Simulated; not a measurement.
The reference is MoSe₂ in the 2H-MoS2 type structure (space group P6_3/mmc, No. 194; layered, stacked along the Cartesian z axis).

```
MoSe2
1.0
    3.22765     0.00000     0.00000
   -1.61383     2.79523     0.00000
    0.00000     0.00000    12.34574
Mo Se
2 4
Direct
  0.33333   0.66667   0.25000
  0.66667   0.33333   0.75000
  0.33333   0.66667   0.61469
  0.66667   0.33333   0.11469
  0.66667   0.33333   0.38531
  0.33333   0.66667   0.88531
```

Cartesian axes are those of the cell as printed.

Levels (PAW, earlier PAW set): PBEsol-D3(BJ) (420 eV, no spin-orbit coupling); r2SCAN (500 eV, spin-orbit coupling left out).

Its gap is 0.54 eV with PBEsol-D3(BJ) and 0.69 eV with r2SCAN.

It is then changed as follows: biaxial strain −2.23 %, plane normal [001], relaxed out of plane (Cartesian); in-plane vectors clamped, the third vector and the atoms free.

With PBEsol-D3(BJ) the gap becomes 0.60 eV.

Q: If the r2SCAN correction stayed the same, what would the r2SCAN gap be, and what does the r2SCAN run give?

A: A rigid correction of +0.15 eV gives 0.75 eV. The r2SCAN run gives 0.76 eV, so the two effects roughly add.

Single points use the geometry relaxed with PBEsol-D3(BJ). No phonon test of stability was made.
